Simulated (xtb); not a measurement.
xtb 6.7.1, GFN2-xTB: W(NMe)(NMe2)4 (C[N]=[W]([N](C)C)([N](C)C)([N](C)C)[N](C)C), 42 atoms. The geometry is a generated start, not checked to be a minimum at this level.

```json
{
 "run_flags": "--grad",
 "method": "GFN2-xTB",
 "--acc": "1 (default)",
 "--etemp (K)": "300 (default)",
 "basis_functions": "93",
 "valence_electrons": "94"
}
```

Charge 0 and multiplicity 1 are set for this test and not shown to be the ground state.

One run each on 1 thread. Values of broydamp tried: 0.02, 0.05, 0.1, 0.2, 0.4 (default), 0.6, 0.8, 1.

Q: How does the count of SCC iterations change with broydamp, and where is it least?

A: Fewest SCC iterations, within one of each other: 0.1 with 22, 0.2 with 22, 0.4 (default) with 22. The count rises to 33 at 0.02. All converge to one solution.

| broydamp | SCC iterations | end |
|---|---|---|
| 0.02 | 33 | same solution |
| 0.05 | 27 | same solution |
| 0.1 | 22 | same solution |
| 0.2 | 22 | same solution |
| 0.4 (default) | 22 | same solution |
| 0.6 | 24 | same solution |
| 0.8 | 24 | same solution |
| 1 | 25 | same solution |
